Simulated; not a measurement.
A relaxation of cell and atoms of BiTeBr (P3m1, 3 atoms in the cell) with the program.

Method of the run: PBEsol, default PAW files made with PBE (plane waves).

The change in words: atoms on their sites; basis.ecutwfc: 30.9 Ry → 46.3 Ry; relax: default → cell and atoms. Reference geometry:
```yaml
crystal:
  lattice:
    - [4.29670, 0.00000, 0.00000]
    - [-2.14835, 3.72105, 0.00000]
    - [0.00000, 0.00000, 6.78735]
  atoms:
    - { symbol: Bi, position: [0.00000, 0.00000, 0.01352] }
    - { symbol: Te, position: [0.33333, 0.66667, 0.26093] }
    - { symbol: Br, position: [0.66667, 0.33333, 0.73292] }
```

Reference input (self-consistent single point, DFT, PBEsol, plane waves, default PAW files made with PBE): basis.ecutwfc = 30.9 Ry; kpoints.mp_grid.grid = 7 7 4; hamiltonian.xc = pbesol; hamiltonian.pseudopotentials = {kind: paw} (the program's default PAW files); scf.occupations.method = fermi_dirac; scf.occupations.width = 0.0007 Ry. This run's input differs from it in these lines:

Input:
```diff
@@ -6,3 +6,3 @@
   atoms:
-    - { symbol: Bi, position: [0.00000000, 0.00000000, 0.01351700] }
+    - { symbol: Bi, position: [0.00000000, 0.00000000, 0.00615000] }
     - { symbol: Te, position: [0.33333300, 0.66666700, 0.26093000] }
@@ -10,3 +10,3 @@
 basis:
-  ecutwfc: 30.9 Ry
+  ecutwfc: 46.3 Ry
 kpoints:
@@ -18,2 +18,4 @@
   occupations: { method: fermi_dirac, width: 0.0007 Ry }
+relax:
+  cell: {}
 output:
```

Log, with long lists cut:

```
   [... SCF lines of the steps left out ...]
relax step   1: F+E_penalty+E_count = -21881.39346745 eV  Δ(F+E_penalty+E_count) = +0.000e0 eV  max|allowed force component| = 6.881e-2 eV/Å  Δτ_max = 0.0000 Å  P = -0.730 GPa  Ω = 108.518 Å³  (7 SCF iters, dr2 threshold 1.00e-7 eV, accepted)
relax step   2: F+E_penalty+E_count = -21881.40175918 eV  Δ(F+E_penalty+E_count) = -8.292e-3 eV  max|allowed force component| = 5.462e-2 eV/Å  Δτ_max = 0.0467 Å  P = -0.069 GPa  Ω = 104.432 Å³  energy of the carried Pulay correction = +4.089e-5 eV  [...]
   [... lines left out ...]
relax step   5: F+E_penalty+E_count = -21881.40400709 eV  Δ(F+E_penalty+E_count) = -3.820e-4 eV  max|allowed force component| = 9.342e-4 eV/Å  Δτ_max = 0.0096 Å  P = -0.003 GPa  Ω = 103.335 Å³  energy of the carried Pulay correction = +5.215e-5 eV  [...]
relax step   6: F+E_penalty+E_count = -21881.40396613 eV  Δ(F+E_penalty+E_count) = +4.096e-5 eV  max|allowed force component| = 9.604e-4 eV/Å  Δτ_max = 0.0000 Å  P = -0.003 GPa  Ω = 103.335 Å³  stress off target by 2.28e-2 GPa  SCF on the basis [...]
basis re-selected at this cell: Δ(F+E_penalty+E_count) = +4.096e-5 eV, ΔP = -0.001 GPa vs the last step
the relaxation is at rest under the 6 symmetry operations that the run kept from its start: a minimum is not shown …
Free energy (F): -21881.403966 eV
Internal energy: -21881.403966 eV  (E = F + TS)
E sigma→0 (E₀):  -21881.403966 eV
Fermi energy:    6.885078 eV
--- Forces (eV/Å), atoms counted from 1 ---
  atom   1  Bi     0.00000000     0.00000000    -0.00065065
  atom   2  Te     0.00000000     0.00000000     0.00096071
   [... lines left out ...]
  cell:  # Å, volume = 103.3349 Å³
   [... lines left out ...]
    - [-2.130645221063587, 3.6903852031938724, 5.523439171638792e-18]
    - [-1.3537800648374099e-24, 1.0074972275740338e-17, 6.5710425465338504]
  atoms:
    - { symbol: Bi, position: [1.0765846643279974e-20, 2.1531695792168168e-20, 0.005831026238946637] }
    - { symbol: Te, position: [0.3333333333333332, 0.6666666666666665, 0.2707167900070948] }
    - { symbol: Br, position: [0.6666666666666666, 0.3333333333333332, 0.7234521837539586] }
```

The run converged. 

Summary of the result:
- Free energy E − TS (on the zero of these files): -21881.4040 eV
- Top of the valence band (on the code's own zero): 6.33 eV
- Gap on the k-point mesh: 1.11 eV
- Pressure: 0.00 GPa
- Final cell: a = b = 4.2613 Å, c = 6.5710 Å, α = β = 90.00°, γ = 120.00°
- Final volume per atom: 34.44 Å³
- Relaxation steps: 6

The starting cell comes from a database of computed structures (which also holds hypothetical and non-ambient phases and stackings), without a prior relaxation at this level. Its lattice was rescaled by up to half a per cent. Spin-orbit coupling is off. The relaxation keeps the symmetry of its start, so its end need not be a minimum. The program's pressure includes its estimate of the finite-basis (Pulay) stress.

Cost on one core of a shared machine: roughly 60 s.
